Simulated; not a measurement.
Consider YN in the rock salt structure (space group Fm-3m, No. 225; a = 4.906 Å). Axes: x, y, z lie along the cube axes.

Method: PBE/PAW, without spin-orbit coupling.

Strains are applied to the cell and any free atomic positions relax; under biaxial strain the out-of-plane vector relaxes too.

One change was made to it. Results:

The energy grows by 0.8 meV/atom; the valley order (the lowest conduction-band minima on the path, energy above the VBM, named in the base's zone) changes from X along ⟨100⟩ 0.21 eV to X along [100] 0.18 eV; X along [001] 0.20 eV; the volume per atom drops by 0.11 Å³, from 14.76 Å³ to 14.65 Å³; the valence-band top at Γ (three highest levels, from the VBM) changes from 0.00, 0.00, 0.00 eV to 0.00, 0.00, -0.03 eV.

**Question.** What was done to the base?
A) biaxial strain −0.50 %, plane normal [001], relaxed out of plane
B) biaxial strain −1.50 %, plane normal [001], relaxed out of plane
C) biaxial strain −2.50 %, plane normal [001], relaxed out of plane
D) biaxial strain −2.00 %, plane normal [001], relaxed out of plane
E) biaxial strain +0.50 %, plane normal [001], relaxed out of plane

**Answer.** A, biaxial strain −0.50 %, plane normal [001], relaxed out of plane. For comparison, the valley order in the other runs: biaxial strain −1.50 %, plane normal [001], relaxed out of plane gives X along [100] 0.12 eV; X along [001] 0.18 eV; biaxial strain −2.50 %, plane normal [001], relaxed out of plane gives X along [100] 0.06 eV; X along [001] 0.16 eV; biaxial strain +0.50 %, plane normal [001], relaxed out of plane gives X along [001] 0.19 eV; X along [100] 0.21 eV; biaxial strain −2.00 %, plane normal [001], relaxed out of plane gives X along [100] 0.09 eV; X along [001] 0.17 eV.

The levels and masses belong to the bands next to the band gap. Whether these cells are dynamically stable was not tested.
